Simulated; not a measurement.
The parent structure is AlN in the wurtzite structure (space group P6_3mc, No. 186; a = 3.114 Å, c = 4.983 Å).

The other end (x = 1) is AlAs in the wurtzite structure (space group P6_3mc, No. 186; a model cell, its experimental status unchecked): 22.83 Å³/atom, gap 1.64 eV; this end may not be an ambient phase.

Computed with plane-wave PAW DFT at the PBEsol level (unnamed code 420 eV), no spin-orbit coupling, earlier PAW set.

As replaces a fraction x of N; each row is one arrangement (x, atoms in the cell, starting space group or random), fully relaxed.

One change was made to it. Results:

```csv
quantity,base,after
mixing energy (to 0.01 eV only: unlike meshes or grids) (against an end that may be hypothetical),–,+0.16 eV/atom
band gap,4.10 eV,zero
deviation of the volume from the linear (Vegard-type) interpolation,–,-2.6 %
```

What was done to the base?
A) x(As) = 0.667, 12 atoms, P3m1
B) x(As) = 0.75, 8 atoms, Cm
C) x(As) = 0.833, 12 atoms, Cm
D) x(As) = 0.5, 12 atoms, Cm

C, x(As) = 0.833, 12 atoms, Cm. For comparison, the mixing energy in the other runs: x(As) = 0.667, 12 atoms, P3m1 gives +0.34 eV/atom; x(As) = 0.75, 8 atoms, Cm gives +0.25 eV/atom; x(As) = 0.5, 12 atoms, Cm gives +0.37 eV/atom.

These are small ordered cells, not random alloys; other orderings at the same x differ. No phonon test of stability was made. All final runs are without spin polarisation. This is not the structure that AlAs has at room temperature and ambient pressure. A zero or small gap of Al6As5N, Al3As2N, Al4As3N and Al2AsN can be the functional's error rather than a property of the material.
